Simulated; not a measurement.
The starting structures come from a database of crystals and need not be the phases stable at ambient conditions.

 Where the default PAW files enter, the runs use the earlier of the program's two default sets.

By LDA and PBEsol, the system below comes out a metal.

Given:

```
Ta2N
1.0
    3.11286     0.00000     0.00000
    0.00000     4.86984     0.00000
    1.55643     0.00000     2.69582
Ta N
2 1
Direct
  0.66667   0.25471   0.66667
  0.33333   0.74529   0.33333
  0.00000   0.00000   0.00000
```

Space group of this cell: P-3m1, anti-CdI2 type. The cell is taken as given; by PBEsol its mean pressure is -9.2 GPa.

The current runs along the normal of the first two printed vectors, which is the (100) plane in the usual hexagonal setting (c is the second printed vector). All runs by the program, plane waves and PAW, without spin-orbit coupling; the base is PBEsol.

| run | mean pressure (GPa) | G/A, both spins (10¹⁵ S/m²) |
|---|---|---|
| base | -9.2 | 0.70 |
| all lengths scaled by 0.98 | 9.0 | 0.72 |
| all lengths scaled by 1.02 | -22.8 | 0.67 |
| lda in place of pbesol | -14.6 | 0.70 |
| lengths across the current scaled by 0.98, ions clamped | 2.5 | 0.71 |
| lengths across the current scaled by 1.02, ions clamped | -18.6 | … |
| lengths along the current scaled by 0.97, ions clamped | -0.5 | 0.71 |
| lengths along the current scaled by 1.03, ions clamped | -16.2 | … |

Problem. Fill in the missing entries.

Solution. 
- lengths across the current scaled by 1.02, ions clamped, G/A, both spins (10¹⁵ S/m²): 0.68
- lengths along the current scaled by 1.03, ions clamped, G/A, both spins (10¹⁵ S/m²): 0.69
